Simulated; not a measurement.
## Bi2Se3: stacking variants

Start from Bi2Se3 in the Bi2Te3 type structure (space group R-3m, No. 166; a = 4.145 Å, c = 29.266 Å (hexagonal axes)).

Each stacking is fully relaxed; shifts [u, v] are in units of the layer's in-plane vectors (at 120° in hexagonal layers), while a₁, a₂ are such vectors taken at 60°, directed so that within a Se–Bi–Se–Bi–Se layer each atomic plane is shifted by (a₁+a₂)/3 from the one below.

The values are results of an electronic-structure code, r2SCAN+rVV10, PAW, cutoff 500 eV, no spin-orbit coupling, not measurements.

Candidates:
(a) one layer a cell, next layer shifted by 2(a₁+a₂)/3, start R-3m
(b) two layers a cell, second turned by 180° and shifted by [0, 0], start P6_3/mmc
(c) one layer a cell, next layer shifted by (a₁+a₂)/3, start R-3m
(d) one layer a cell, next layer shifted by [0, 0], start P-3m1

Base values:

```
Item                Value
---------------  --------
Volume per atom  29.02 Å³
```

Question: Order them by volume per atom, highest first.

Answer: (b) two layers a cell, second turned by 180° and shifted by [0, 0], start P6_3/mmc (31.63 Å³), (c) one layer a cell, next layer shifted by (a₁+a₂)/3, start R-3m (31.53 Å³), (d) one layer a cell, next layer shifted by [0, 0], start P-3m1 (29.57 Å³), (a) one layer a cell, next layer shifted by 2(a₁+a₂)/3, start R-3m (29.02 Å³)

Stacking (a) is that of the starting structure. No symmetry-breaking start was tried, so stability is untested.
